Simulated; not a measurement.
One base run on a (001) slab of MnF2 (cut from a parent of space group no. 136; 18 atoms in the cell) and variants with one or two settings moved

```xyz
18
Lattice="4.9218 0.0000 0.0000 0.0000 4.9218 0.0000 0.0000 0.0000 24.2761" Properties=species:S:1:pos:R:3 pbc="T T T"
Mn     2.4609     2.4609     8.0000
Mn     0.0000     0.0000     9.6552
Mn     2.4609     2.4609    11.3104
Mn     0.0000     0.0000    12.9656
Mn     2.4609     2.4609    14.6208
Mn     0.0000     0.0000    16.2761
F      3.4215     3.4215     9.6552
F      1.5003     1.5003     9.6552
F      3.9612     0.9606     8.0000
F      0.9606     3.9612     8.0000
F      3.4215     3.4215    12.9656
F      1.5003     1.5003    12.9656
F      3.9612     0.9606    11.3104
F      0.9606     3.9612    11.3104
F      3.4215     3.4215    16.2761
F      1.5003     1.5003    16.2761
F      3.9612     0.9606    14.6208
F      0.9606     3.9612    14.6208
```
Moments meant for the start (each program seeds them in its own way; μB, in the order of the atoms Mn Mn Mn Mn Mn Mn F F F F F F F F F F F F): 4.0 4.0 4.0 4.0 4.0 4.0 0.0 0.0 0.0 0.0 0.0 0.0 0.0 0.0 0.0 0.0 0.0 0.0.

Base run A: PBE, PAW files, self-consistent single point.

Its settings: basis.ecutwfc = 420 eV; kpoints.mp_grid.grid = 4 4 1; hamiltonian.xc = pbe; hamiltonian.pseudopotentials = {kind: paw} (the program's default PAW files); magnetization.spin_polarized = true; scf.occupations.method = cold; scf.occupations.width = 0.05 eV; efield.axis = 3; efield.dipole_correction = true.

The starting cell comes from a database of computed structures (which also holds hypothetical and non-ambient phases and stackings), without a prior relaxation at this level. The slab is cut from that crystal, and its faces are unrelaxed. Its lattice was rescaled in the plane by a random factor within 2.5 % of one. The magnetic order is ferromagnetic in every run, as reached from the typed start, whereas bulk MnF2 is an antiferromagnet; other orders were not searched systematically. The program warned that, by what it read of turns of the moments, another magnetic order lies lower. In the base run, forces exceed 1 eV/Å.

ΔF is the free energy per atom less that of run A. A dash stands where there is no value to compare (another energy zero or no entropy term, no result, no spin, no clean gap, or a mesh too coarse for one). Total energies depend on the potentials, the functional and any Hubbard or dispersion term, so they are compared only between runs that share all of them.

These are the values that this program gave, and no reference: magnetic slabs can end in a higher state.

| run | change | ΔF (meV/atom) | largest force (eV/Å) | gap on the mesh (eV) | size of the net moment (μB/atom) | k-points |
|---|---|---|---|---|---|---|
| A | base | 0.00 | 1.479 | 0.835 | 1.67 | 7 |
| B | starting moments of Mn: 4.0 → 1.0 μB each (parallel, as in A) | 0.00 | 1.479 | 0.835 | 1.67 | 7 |
| C | hamiltonian.hubbard.sites: default → [{species: Mn, l: d, u_eff: 3.0}] eV; hamiltonian.hubbard.projectors: default → ortho-atomic [PBE+U] | – | 1.382 | 1.740 | 1.67 | 7 |
| D | vacuum of 15 angstrom (first run: 16 Å) | 0.03 | 1.479 | 0.835 | 1.67 | 7 |
| E | kpoints.mp_grid.grid: 4 4 1 → 2 2 1; kpoints.mp_grid.shift: default → 0.5 0.5 0 | -0.89 | 1.473 | 1.198 | 1.67 | 2 |
| F | scf.mixing.preconditioner: default (the program chose Resta) → none | 0.00 | 1.479 | 0.835 | 1.67 | 7 |
| G | scf.mixing.algorithm: default (the program chose Broyden) → anderson; scf.mixing.ndim: default → 2 | 0.00 | 1.479 | 0.835 | 1.67 | 7 |

Run C against A: The largest force goes from 1.479 to 1.382 eV/Å, the gap on the mesh goes from 0.835 to 1.740 eV and the size of the net moment stays at 1.67 μB/atom.

Run E against A: The free energy hardly moves (within 1 meV/atom), the largest force hardly changes (1.479 to 1.473 eV/Å), the gap on the mesh goes from 0.835 to 1.198 eV (a matter of sampling: the shifted mesh leaves out Γ, which run A's mesh holds) and the size of the net moment stays at 1.67 μB/atom.

Run G against A: The free energy is nearly the same (within 1 meV/atom), the largest force stays at 1.479 eV/Å, the gap on the mesh stays at 0.835 eV and the size of the net moment stays at 1.67 μB/atom.

Keys are those of the program.
